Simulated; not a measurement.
# YN: strain tensor (xx, yy, zz, yz, xz, xy) = (−0.54, −1.53, −1.18, +0.25, +1.31, −1.12) %

Base system: YN in the rock salt structure (space group Fm-3m, No. 225; a = 4.906 Å). Axes: x, y, z lie along the cube axes.

Modification: the symmetric strain tensor [-0.0054 -0.0112 0.0131; -0.0112 -0.0153 0.0025; 0.0131 0.0025 -0.0118], atoms relaxed at fixed cell.

Level of theory: PBE, PAW, cutoff 420 eV, no spin-orbit coupling. Γ-centred 12×12×12 mesh, Fermi–Dirac width 0.05 eV.

The volume per atom drops by 0.48 Å³ (14.76 Å³ → 14.28 Å³) and the space group goes from Fm-3m (No. 225) to P-1 (No. 2). The shortest interatomic distance shrinks by 3.7 pm (245.3 pm → 241.6 pm) and the energy increases by 16 meV/atom. The pressure (mean of the normal stresses, compression positive) goes from zero to 56.2 kbar and the band gap drops by 0.15 eV to 0.06 eV. The gap character is indirect, Γ → V and the valence-band top at Γ (three highest levels, from the VBM) becomes 0.00, -0.07, -0.15 eV (base: 0.00, 0.00, 0.00 eV). The valley order (the lowest conduction-band minima on the path, energy above the VBM, named in the base's zone) becomes X along [010] 0.06 eV; X along [001] 0.07 eV; X along [100] 0.09 eV (base: X along ⟨100⟩ 0.21 eV) and the stress (xx, yy, zz, yz, xz, xy; compression positive) is (4.19, 6.82, 5.85, -0.49, -3.27, 2.80) GPa.

Cost of the whole job for the changed cell (relaxation, final SCF and bands): very roughly 30 core-seconds.

Stability against distortions was not tested. A zero or small gap of YN can be the functional's error rather than a property of the material. Labels are those of the standard path for the cell's own space group.
